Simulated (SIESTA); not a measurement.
A self-consistent single point of ScCuO2 (P6_3/mmc, 8 atoms in the cell) with SIESTA.

Method of the run: GGA PBEsol, numerical atomic orbitals DZP, PseudoDojo PBEsol standard norm-conserving potentials (rewritten from UPF to PSML) (SIESTA).

```
ScCuO2
1.0
    3.22138     0.00000     0.00000
   -1.61069     2.78980     0.00000
    0.00000     0.00000    11.38010
Sc Cu O
2 2 4
Direct
  0.00000   0.00000   0.00000
  0.00000   0.00000   0.50000
  0.66667   0.33333   0.75000
  0.33333   0.66667   0.25000
  0.33333   0.66667   0.41034
  0.66667   0.33333   0.58966
  0.66667   0.33333   0.91034
  0.33333   0.66667   0.08966
```

Reference input (self-consistent single point, DFT, LDA PW92, numerical atomic orbitals DZP, PseudoDojo LDA standard norm-conserving potentials (rewritten from UPF to PSML)): XC.functional = LDA; XC.authors = PW92; potentials = PseudoDojo LDA standard; PAO.BasisSize = DZP; PAO.EnergyShift = 0.01 Ry; MeshCutoff = 400 Ry; kgrid.MonkhorstPack = 11 11 3; OccupationFunction = FD; ElectronicTemperature = 0.05 eV; MaxSCFIterations = 150; SCF.Mixer.Method = Broyden; SCF.Mixer.Weight = 0.2. This run's input differs from it in these lines:

```diff
@@ -1,2 +1,2 @@
-# files in the folder: Sc.psml Cu.psml O.psml (PseudoDojo LDA standard)
+# files in the folder: Sc.psml Cu.psml O.psml (PseudoDojo PBEsol standard)
 SystemName  ScCuO2
@@ -29,4 +29,4 @@
 
-XC.functional                LDA
-XC.authors                   PW92
+XC.functional                GGA
+XC.authors                   PBEsol
 PAO.BasisSize                DZP
```

Log, with long lists cut:

```
        iscf     Eharris(eV)        E_KS(eV)     FreeEng(eV)     dDmax    Ef(eV) dHmax(eV)
   scf:    1   -10106.339362   -13210.259768   -13210.304052  2.585257  0.778087181.783920
   scf:    2   -12910.916304   -14422.789013   -14422.811696  1.792077 -4.098977 79.417516
   scf:    3   -14832.104976   -14680.631778   -14680.631780  3.050099 -6.217570 42.309163
   scf:    4   -14721.241078   -14701.680999   -14701.680999  0.163216 -5.801415 33.518554
   scf:    5   -14729.635448   -14736.937654   -14736.937654  0.845338 -3.226124  8.625684
   [... 11 lines left out ...]
   scf:   17   -14740.529287   -14740.529287   -14740.529287  0.000019 -4.064959  0.000315
   scf:   18   -14740.529287   -14740.529287   -14740.529287  0.000017 -4.064974  0.000281
   scf:   19   -14740.529287   -14740.529287   -14740.529287  0.000013 -4.064990  0.000220
   scf:   20   -14740.529287   -14740.529287   -14740.529287  0.000010 -4.065003  0.000175
SCF Convergence by DM+H criterion
max |DM_out - DM_in|         :     0.0000096797
max |H_out - H_in|      (eV) :     0.0001745205
SCF cycle converged after 20 iterations

Using DM_out to compute the final energy and forces

siesta: E_KS(eV) =           -14740.5293

siesta: E_KS - E_eggbox =    -14740.5293

siesta: Atomic forces (eV/Ang):
     1    0.000000    0.000000    0.000000
     2    0.000000   -0.000000    0.000000
     3   -0.000026    0.000015    0.000000
     4    0.000026   -0.000015    0.000000
     5    0.000067   -0.000039    0.385980
     6   -0.000067    0.000039   -0.385980
     7   -0.000067    0.000039    0.385980
     8    0.000067   -0.000039   -0.385980
   Tot    0.000000   -0.000000   -0.000000
   Max    0.385980
   Res    0.157576    sqrt( Sum f_i^2 / 3N )
   Max    0.385980    constrained

   [... lines left out ...]
siesta: FreeEng =    -14740.529287
siesta: Cell volume =        102.272916 Ang**3
siesta:         -46.81066073        -61.51985419  kBar
   [... lines left out ...]

mulliken: Qtot =       84.000

Mulliken Atomic Populations:
Atom #   charge [q] valence [e]  Species
     1     0.967074   10.032926  Sc
     2     0.967074   10.032926  Sc
     3     0.275244   18.724756  Cu
     4     0.275244   18.724756  Cu
     5    -0.621159    6.621159  O
     6    -0.621159    6.621159  O
     7    -0.621159    6.621159  O
     8    -0.621159    6.621159  O
 Total     0.000000
```

The run converged in 20 iterations. Against the reference run the pressure goes from -9.34 to -4.68 GPa, the largest force goes from 0.303 to 0.386 eV/Å and the gap on the mesh goes from 2.401 to 2.381 eV.

The starting cell comes from a database of computed structures (which also holds hypothetical and non-ambient phases and stackings), without a prior relaxation at this level. Values carry the incompleteness of an atom-centred basis. With a pressure of about -5 GPa the cell is away from its equilibrium volume at this level.

Cost on one core of a shared machine: roughly 70 s.
